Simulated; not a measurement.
Starting structure for a constructed model of the (000-1) surface of wurtzite CdS, S-terminated, 2x2 Mg adatom at T4 (bottom of the slab: 2 H on 4 bottom sites).

```
CELL_PARAMETERS angstrom
      8.39264     0.00000     0.00000
     -4.19632     7.26824     0.00000
      0.00000     0.00000    31.50000
ATOMIC_POSITIONS crystal
  Cd 0.33333 0.16667 0.31931
  Cd 0.83333 0.16667 0.31931
  Cd 0.33333 0.66667 0.31931
  Cd 0.83333 0.66667 0.31931
  S  0.16667 0.33333 0.34609
  S  0.66667 0.33333 0.34609
  S  0.16667 0.83333 0.34609
  S  0.66667 0.83333 0.34609
  Cd 0.16667 0.33333 0.42771
  Cd 0.66667 0.33333 0.42771
  Cd 0.16667 0.83333 0.42771
  Cd 0.66667 0.83333 0.42771
  S  0.33333 0.16667 0.45449
  S  0.83333 0.16667 0.45449
  S  0.33333 0.66667 0.45449
  S  0.83333 0.66667 0.45449
  Cd 0.33333 0.16667 0.53610
  Cd 0.83333 0.16667 0.53610
  Cd 0.33333 0.66667 0.53610
  Cd 0.83333 0.66667 0.53610
  S  0.16667 0.33333 0.56288
  S  0.66667 0.33333 0.56288
  S  0.16667 0.83333 0.56288
  S  0.66667 0.83333 0.56288
  Cd 0.16667 0.33333 0.64450
  Cd 0.66667 0.33333 0.64450
  Cd 0.16667 0.83333 0.64450
  Cd 0.66667 0.83333 0.64450
  S  0.33333 0.16667 0.67128
  S  0.83333 0.16667 0.67128
  S  0.33333 0.66667 0.67128
  S  0.83333 0.66667 0.67128
  H  0.33333 0.16667 0.26185
  H  0.83333 0.66667 0.26185
  Mg 0.16667 0.33333 0.73815
```

Level of theory: PBE (plane waves to 420 eV, PAW).

Set-up: 35 atoms, 15.0 Å thick at the start with caps and adatoms; mesh 3x3x1; 0.025 eV smearing; dipole correction on; 8 atoms held, the rest relaxed; start symmetry kept, larger cells not searched; no spin, no spin-orbit, no U. Held atoms (counted from 1): 9, 10, 11, 12, 13, 14, 15, 16.

Which atoms move most when this structure relaxes, how far, and what energy is gained?

the energy falls by 3.40 eV; 3 Mg–S bonds formed. In PBE it lies 0.12 eV a 1x1 cell over the lowest computed structure of the same composition (2x2 Mg adatom at H3). Moves over a fifth of the largest (Å, atoms counted from 1):

```csv
atom,Δx,Δy,Δz
Mg35,-0.01,0.01,-1.00
Cd25,0.01,0.00,-0.71
Cd2,-0.04,0.02,0.61
Cd3,-0.04,0.03,0.61
S21,-0.01,0.01,-0.53
Cd4,0.14,-0.08,-0.43
Cd1,0.13,-0.08,-0.42
S32,0.00,0.00,0.38
H34,-0.01,0.01,-0.32
H33,-0.03,0.02,-0.30
Cd26,0.00,0.12,0.23
Cd27,-0.10,-0.05,0.23
Cd28,0.10,-0.06,0.23
S29,-0.19,0.11,0.03
S30,0.18,0.11,0.02
S31,0.00,-0.21,0.02
```

Path of the relaxation:

```
step  E − E_final (eV)
----  ----------------
1                3.399
2                2.194
4                0.819
5                0.316
6                0.028
7                0.007
9                0.001
10               0.000
```
